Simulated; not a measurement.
## MoSi2 under a change: x(Os) = 0.5, 12 atoms, P2_1/m

The reference is MoSi2 (space group I4/mmm, No. 139; a = 3.217 Å, c = 7.873 Å).

The other end (x = 1) is OsSi2 (space group I4/mmm, No. 139; a hypothetical phase, not in the database extracts checked): 13.58 Å³/atom, gap zero; this end may not be an ambient phase.

The change: Os replaces 50.0 % of the Mo, ordered in a cell of 12 atoms (starting symmetry P2_1/m) and fully relaxed.

Computed with PBE/PAW, no spin-orbit coupling. k-mesh 10×11×6 (Γ-centred); smearing 0.05 eV (Fermi–Dirac), for the changed cell.

| quantity | base | changed | shift |
|---|---|---|---|
| volume per atom | 13.58 Å³ | 13.90 Å³ | +0.32 Å³ |
| shortest interatomic distance | 2.596 Å | 2.390 Å | -0.2066 Å |
| band gap | zero | zero | – |
| mixing energy (to 0.01 eV only: unlike meshes or grids) (against an end that may be hypothetical) | – | -0.11 eV/atom | – |
| deviation of the volume from the linear (Vegard-type) interpolation | – | +2.3 % | – |

Each cell is one ordered arrangement of few atoms, which overstates ordering effects compared with a random alloy. Spin-orbit coupling, missing from the scalar runs, can matter with Os. Whether these cells are dynamically stable was not tested. The final runs are not spin-polarised. OsSi2 has a high density of states at the Fermi level and may be magnetic at this level. The zero or small gap of MoOsSi4 can change with the level of theory.
